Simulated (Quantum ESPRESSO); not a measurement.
Quantum ESPRESSO run on MgSi (P-1, 12 atoms in the cell): self-consistent single point

Computed with LDA (PZ), GBRV 1.5 ultrasoft (LDA) pseudopotentials (plane waves; Quantum ESPRESSO).

The input file:

```fortran
&CONTROL
   calculation = 'scf'
   prefix = 'run'
   outdir = './work'
   pseudo_dir = './'
   tprnfor = .true.
   tstress = .true.
/
&SYSTEM
   ibrav = 0
   nat = 12
   ntyp = 2
   ecutwfc = 40
   ecutrho = 200
   occupations = 'smearing'
   smearing = 'methfessel-paxton'
   degauss = 0.0099958
/
&ELECTRONS
   conv_thr = 1.0d-9
   mixing_beta = 0.5
/
ATOMIC_SPECIES
Mg    24.3050  mg_lda_v1.4.uspp.F.UPF
Si    28.0850  si_lda_v1.uspp.F.UPF
ATOMIC_POSITIONS {crystal}
Mg    0.9759800000    0.8581700000    0.3551000000
Mg    0.0240200000    0.1418300000    0.6449000000
Mg    0.5513100000    0.1306400000    0.8644900000
Mg    0.4486900000    0.8693600000    0.1355100000
Mg    0.7334000000    0.5464800000    0.6465000000
Mg    0.2666000000    0.4535200000    0.3535000000
Si    0.7595800000    0.4740200000    0.1380400000
Si    0.2404200000    0.5259800000    0.8619600000
Si    0.8634500000    0.7591800000    0.9424800000
Si    0.1365500000    0.2408200000    0.0575200000
Si    0.6250000000    0.1564800000    0.4081700000
Si    0.3750000000    0.8435200000    0.5918300000
K_POINTS {automatic}
7 6 3  0 0 0
CELL_PARAMETERS {angstrom}
   4.5671500000     0.0000000000     0.0000000000
  -2.1857250000     5.0078820000     0.0000000000
  -0.7584290000    -1.0336240000     9.4934970000
```

The program printed (abridged):

```
     Message from routine setup:
     using ibrav=0 with symmetry is DISCOURAGED, use correct ibrav instead
     G-vector sticks info
     --------------------
     sticks:   dense  smooth     PW     G-vecs:    dense   smooth      PW
     Sum        1307    1041    311                70077    50091    7913

     bravais-lattice index     =            0
     lattice parameter (alat)  =       8.6307  a.u.
     unit-cell volume          =    1465.2853 (a.u.)^3
     number of atoms/cell      =           12
     number of atomic types    =            2
     number of electrons       =        84.00
     number of Kohn-Sham states=           50
     kinetic-energy cutoff     =      40.0000  Ry
     charge density cutoff     =     200.0000  Ry
     scf convergence threshold =      1.0E-09
     mixing beta               =       0.5000
     number of iterations used =            8  plain     mixing
     Exchange-correlation= SLA  PZ   NOGX NOGC
                           (   1   1   0   0   0   0   0)

     crystal axes: (cart. coord. in units of alat)
               a(1) = (   1.000000   0.000000   0.000000 )
               a(2) = (  -0.478575   1.096500   0.000000 )
               a(3) = (  -0.166062  -0.226317   2.078648 )

     reciprocal axes: (cart. coord. in units 2 pi/alat)
               b(1) = (  1.000000  0.436457  0.127409 )
               b(2) = ( -0.000000  0.911992  0.099295 )
               b(3) = (  0.000000 -0.000000  0.481082 )

     ./mg_lda_v1.4.uspp.F.UPF
     Pseudo is Ultrasoft, Zval = 10.0
     Using radial grid of  821 points,  7 beta functions with:
     Q(r) pseudized with  8 coefficients,  rinner =    1.200   1.200   1.200
                                                       1.200   1.200

     ./si_lda_v1.uspp.F.UPF
     Pseudo is Ultrasoft + core correction, Zval =  4.0
     Using radial grid of  899 points,  6 beta functions with:
     Q(r) pseudized with  8 coefficients,  rinner =    0.900   0.900   0.900
                                                       0.900   0.900

     atomic species   valence    mass     pseudopotential
     Mg               10.00    24.30500     Mg( 1.00)
     Si                4.00    28.08500     Si( 1.00)

      2 Sym. Ops., with inversion, found

   Cartesian axes

     site n.     atom                  positions (alat units)
         1        Mg     tau(   1) = (   0.5063125   0.8606186   0.7381279  )
         2        Mg     tau(   2) = (  -0.1509496   0.0095648   1.3405201  )
         3        Mg     tau(   3) = (   0.3452302  -0.0524020   1.7969704  )
         4        Mg     tau(   4) = (   0.0101328   0.9225854   0.2816776  )
         5        Mg     tau(   5) = (   0.3645093   0.4529016   1.3438459  )
         6        Mg     tau(   6) = (  -0.0091463   0.4172818   0.7348021  )
         7        Si     tau(   7) = (   0.5098026   0.4885223   0.2869366  )
         8        Si     tau(   8) = (  -0.1544396   0.3816610   1.7917114  )
         9        Si     tau(   9) = (   0.3436153   0.6191419   1.9590841  )
        10        Si     tau(  10) = (   0.0117476   0.2510415   0.1195638  )
        11        Si     tau(  11) = (   0.4823311   0.0792046   0.8484417  )
        12        Si     tau(  12) = (  -0.1269681   0.7909788   1.2302062  )

     number of k points=    64  Methfessel-Paxton smearing, width (Ry)=  0.0100
                       cart. coord. in units 2pi/alat
        k(    1) = (   0.0000000   0.0000000   0.0000000), wk =   0.0158730
        k(    2) = (   0.0000000   0.0000000   0.1603606), wk =   0.0317460
        k(    3) = (   0.0000000   0.1519987   0.0165492), wk =   0.0317460
   [... 61 lines left out ...]

     Dense  grid:    70077 G-vectors     FFT dimensions: (  40,  48,  81)

     Smooth grid:    50091 G-vectors     FFT dimensions: (  36,  45,  75)

     Initial potential from superposition of free atoms

     starting charge      82.1952, renormalised to      84.0000

     Self-consistent Calculation

     iteration #  1     ecut=    40.00 Ry     beta= 0.50
     Davidson diagonalization with overlap
     ethr =  1.00E-02,  avg # of iterations =  5.3

     total energy              =    -807.84133414 Ry
     estimated scf accuracy    <       1.11502538 Ry

     iteration #  2     ecut=    40.00 Ry     beta= 0.50
     Davidson diagonalization with overlap
     ethr =  1.33E-03,  avg # of iterations =  2.9

     total energy              =    -807.84993736 Ry
     estimated scf accuracy    <       0.82540638 Ry

     iteration #  3     ecut=    40.00 Ry     beta= 0.50
     Davidson diagonalization with overlap
     ethr =  9.83E-04,  avg # of iterations =  4.0

     total energy              =    -807.92446342 Ry
     estimated scf accuracy    <       2.18637844 Ry

   [... 6 blocks of this kind left out ...]

     iteration # 10     ecut=    40.00 Ry     beta= 0.50
     Davidson diagonalization with overlap
     ethr =  1.31E-10,  avg # of iterations =  3.5

     total energy              =    -808.11611699 Ry
     estimated scf accuracy    <       0.00000003 Ry

     iteration # 11     ecut=    40.00 Ry     beta= 0.50
     Davidson diagonalization with overlap
     ethr =  3.95E-11,  avg # of iterations =  2.0

     End of self-consistent calculation

          k = 0.0000 0.0000 0.0000 (  6263 PWs)   bands (ev):

   -68.0662 -68.0650 -67.9851 -67.9848 -67.8387 -67.8376 -35.5140 -35.5057
   -35.5028 -35.5022 -35.4938 -35.4901 -35.4327 -35.4320 -35.4188 -35.4166
   -35.4151 -35.4107 -35.2936 -35.2908 -35.2756 -35.2716 -35.2700 -35.2643
    -4.1691  -2.2763  -1.4997   1.1216   1.4279   1.4640   2.8994   3.7055
     3.8172   4.5210   4.6167   4.7185   5.2328   5.4989   5.5652   6.0369
     6.2729   6.6820   6.9498   7.4675   7.7772   7.9454   8.4690   8.7586
     8.7930   9.5271

          k = 0.0000 0.0000 0.1604 (  6266 PWs)   bands (ev):

   -68.0662 -68.0650 -67.9851 -67.9848 -67.8387 -67.8376 -35.5140 -35.5057
   -35.5028 -35.5022 -35.4938 -35.4902 -35.4328 -35.4320 -35.4188 -35.4166
   -35.4151 -35.4108 -35.2936 -35.2908 -35.2755 -35.2716 -35.2700 -35.2643
    -4.1424  -2.5548  -0.9268   0.5418   1.2561   1.5534   3.3696   3.7190
     3.9941   4.2572   4.6096   4.7497   5.3347   5.4040   5.5964   6.0076
     6.1890   6.4443   6.8438   7.4917   8.1555   8.2919   8.6285   8.8708
     9.3290   9.4310

   [... 62 blocks of this kind left out ...]

     the Fermi energy is     7.5316 ev

!    total energy              =    -808.11611700 Ry
     estimated scf accuracy    <          5.5E-10 Ry
     smearing contrib. (-TS)   =       0.00017973 Ry
     internal energy E=F+TS    =    -808.11629673 Ry

     The total energy is F=E-TS. E is the sum of the following terms:
     one-electron contribution =    -627.25349482 Ry
     hartree contribution      =     315.68164487 Ry
     xc contribution           =    -124.47837041 Ry
     ewald contribution        =    -372.06607637 Ry

     convergence has been achieved in  11 iterations

     Forces acting on atoms (cartesian axes, Ry/au):

     atom    1 type  1   force =     0.00013350   -0.00110518    0.00256111
     atom    2 type  1   force =    -0.00013350    0.00110518   -0.00256111
     atom    3 type  1   force =     0.00086966   -0.00556113   -0.00354793
     atom    4 type  1   force =    -0.00086966    0.00556113    0.00354793
     atom    5 type  1   force =     0.00073822    0.00392678    0.00240003
     atom    6 type  1   force =    -0.00073822   -0.00392678   -0.00240003
     atom    7 type  2   force =     0.00005595    0.00370000    0.00449048
     atom    8 type  2   force =    -0.00005595   -0.00370000   -0.00449048
     atom    9 type  2   force =    -0.00050825    0.00638603    0.00004826
     atom   10 type  2   force =     0.00050825   -0.00638603   -0.00004826
     atom   11 type  2   force =     0.00041166   -0.00077834    0.00297432
     atom   12 type  2   force =    -0.00041166    0.00077834   -0.00297432

     Total force =     0.017794     Total SCF correction =     0.000090

          total   stress  (Ry/bohr**3)                   (kbar)     P=      -28.93
  -0.00025181   0.00002100   0.00000249          -37.04        3.09        0.37
   0.00002100  -0.00016215   0.00001055            3.09      -23.85        1.55
   0.00000249   0.00001055  -0.00017599            0.37        1.55      -25.89

   JOB DONE.
```

The run converged in 11 iterations.

The starting cell comes from a database of computed structures (which also holds hypothetical and non-ambient phases and stackings), without a prior relaxation at this level.

Cost on one core of a shared machine: roughly 10 min.
